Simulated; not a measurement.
System: SiF4 (I-43m, No. 217, 5 atoms in the cell). Method: BLYP (plane waves, PAW).

Run with plane-wave cutoff 520 eV, 10×10×10 k mesh, Fermi–Dirac smearing 0.01 eV, scalar-relativistic PAW data made under PBE.

Computed at the level's own relaxed cell.

```yaml
crystal:
  lattice:
    - [-3.26958, 3.26958, 3.26958]
    - [3.26958, -3.26958, 3.26958]
    - [3.26958, 3.26958, -3.26958]
  atoms:
    - { symbol: Si, position: [0.00000, 0.00000, 0.00000] }
    - { symbol: F, position: [0.72096, 0.72096, 0.72096] }
    - { symbol: F, position: [0.00000, 0.00000, 0.27904] }
    - { symbol: F, position: [0.00000, 0.27904, 0.00000] }
    - { symbol: F, position: [0.27904, 0.00000, 0.00000] }
```

**Question.** List the 17 lowest band energies at Γ above −25 eV (eV, relative to the valence band maximum), grouping those that round alike.

**Answer.** At Γ: -20.92, -20.02 (×3), -4.48, -2.68 (×3), -1.09 (×2), -0.91 (×3), -0.09 (×3), 8.03.

The program is a first-principles code.
